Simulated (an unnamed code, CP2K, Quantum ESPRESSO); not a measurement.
**One structure in several programs: KMgH3 (Pm-3m, 5 atoms in the cell)**

Zone-centre phonon calculation.

```
CELL_PARAMETERS angstrom
      3.98810     0.00000     0.00000
      0.00000     3.98810     0.00000
      0.00000     0.00000     3.98810
ATOMIC_POSITIONS crystal
  K  0.00000 0.00000 0.00000
  Mg 0.50000 0.50000 0.50000
  H  0.50000 0.00000 0.50000
  H  0.00000 0.50000 0.50000
  H  0.50000 0.50000 0.00000
```

Shared settings, as the unnamed code writes them: kpoints.mp_grid.grid = 4 4 4; scf.occupations.method = fixed. Potentials and cutoffs stand in the table.

| code | model | highest zone-centre frequency, without LO-TO term (cm⁻¹) | mean ε∞ at this mesh | cutoff |
|---|---|---|---|---|
| unnamed code | LDA (PW92), PAW files made with PBE | 1172 | 3.79 | default |
| Quantum ESPRESSO | LDA (PZ), GBRV 1.5 ultrasoft (LDA) pseudopotentials | 1171 | 3.82 | 40 Ry |

The two programs agree closely on both values.

The same LDA comes in different parametrisations, which differ slightly.

The starting cell comes from a database of computed structures (which also holds hypothetical and non-ambient phases and stackings), without a prior relaxation at this level.

Keys are those of the unnamed code.
